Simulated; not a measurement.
Band offset of SrTiO3/PbTiO3 (001) on KTaO3 by the potential line-up, from a (001) superlattice of 4 unit cells of SrTiO3 and 4 of PbTiO3 (both in the cubic perovskite type), in-plane lattice that of KTaO3; the first cation plane of PbTiO3 is replaced by that of SrTiO3, so both interfaces are alike; the cell holds Sr5O24Ti8Pb3 (PbTiO3 held in this type, which need not be the stable form; untilted and non-polar, as the cell's symmetry holds it, where a distortion can lie lower). Offsets are the edge of PbTiO3 less that of SrTiO3.

Values marked by level come from PBE (plane waves to 420 eV, PAW); HSE06 (plane waves to 420 eV, PAW). Geometries and values that name no level are of the first. Scalar-relativistic, without spin–orbit coupling; the runs are not spin-polarised; with elements this heavy it can move edges by tenths of an eV. Its k-point mesh 6×6×1, Fermi–Dirac width 0.01 eV. HSE06 ran on meshes of its own (5×5×5); its edges and gaps are taken over the mesh and over extra points off it, mostly where PBE has its edges.

```json
[
 {"quantity (eV)": "valence edge over the bulk's mean potential (HSE06)", "SrTiO3": "4.539", "PbTiO3": "4.205"},
 {"quantity (eV)": "conduction edge over the same (HSE06)", "SrTiO3": "7.699", "PbTiO3": "6.875"}
]
```

In the superlattice the mean electrostatic potential energy in PbTiO3 lies +0.894 eV against that in SrTiO3 (PBE).

**Question.** Work out the offsets.

**Answer.** Valence: 4.205 − (4.539) + (+0.894) = +0.560 eV. Conduction: 6.875 − (7.699) + (+0.894) = +0.070 eV.
